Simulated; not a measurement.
PbSnO₃ (Pm-3m, No. 221; start mp-978952) was calculated with G0W0@PBEsol (plane waves, hard PAW, contour deformation).

The cell is the one relaxed with PBEsol. Conventional cell: a = 4.0726 Å, b = 4.0726 Å, c = 4.0726 Å, α = 90.00°, β = 90.00°, γ = 90.00°.

The quasiparticle gap at Γ at a fixed k mesh 2×2×2:

```csv
response cutoff,value (eV)
"150 eV, 518 empty bands",3.608
"200 eV, 797 empty bands",3.635
"250 eV, 1114 empty bands",3.654
"300 eV, 1464 empty bands",3.669
```

### Question
Taking the value to converge with the response cutoff E as E^(−3/2), extrapolate from the last two rows.

### Answer
With y = y∞ + c/w and weights w = 3953 and 5196 for the last two rows, y∞ = (w2 y2 − w1 y1)/(w2 − w1) = (5196 × 3.669 − 3953 × 3.654)/1243 = 3.717 eV, which lies 0.048 beyond the last row. Successive pairs of rows give 3.685, 3.702, 3.717. The limit also hangs on the law assumed, so its last digits aren't firm.

The other settings are not extrapolated, so this is the limit in one setting alone.

The smallest gap on this mesh is 2.55 eV at the highest cutoff; it is indirect, from the valence band top at M to the conduction band bottom at Γ.

Spin–orbit coupling is not included; with these elements it can move the gap by several tenths of an eV or more.

Note: filled d or f shells below the valence bands can shift G0W0 gaps through exchange with them, which wasn't tested here.

A start named mp-… is a Materials Project structure, which can be a computed phase never made.

The program is a first-principles code.
